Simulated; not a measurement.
# PbI2: carrier doping

The parent structure is PbI$_{2}$ in the CdI2 type structure (space group P-3m1, No. 164; a = 4.560 Å, c = 7.054 Å).

Carriers are added at fixed cell with a uniform background; the Fermi–Dirac width is that of 300 K.

The values are results of Kohn–Sham DFT with the r2SCAN+rVV10 functional, run with PAW and 500 eV plane waves, scalar-relativistic without spin-orbit coupling, not measurements.

Notes on the quantities. Fermi level from band edge: Fermi level relative to the doped band's edge (positive inside the band; to 0.05 eV).

```json
[
 {"variant": "undoped", "Fermi level from band edge": "–", "gap between the host's bands": "2.58 eV"},
 {"variant": "electrons 1.0×10^21 cm⁻³", "Fermi level from band edge": "+0.45 eV", "gap between the host's bands": "2.60 eV"},
 {"variant": "electrons 2.0×10^21 cm⁻³", "Fermi level from band edge": "+0.60 eV", "gap between the host's bands": "2.60 eV"},
 {"variant": "holes 1.0×10^21 cm⁻³", "Fermi level from band edge": "+0.15 eV", "gap between the host's bands": "2.62 eV"},
 {"variant": "holes 2.0×10^21 cm⁻³", "Fermi level from band edge": "+0.20 eV", "gap between the host's bands": "2.66 eV"}
]
```

Carriers are added with a uniform compensating background; total energy and stress of such cells depend on the potential's zero and are not compared; many-body gap narrowing is missing at this level. Spin-orbit coupling, missing from the scalar runs, can matter with I and Pb. No phonon test of stability was made.
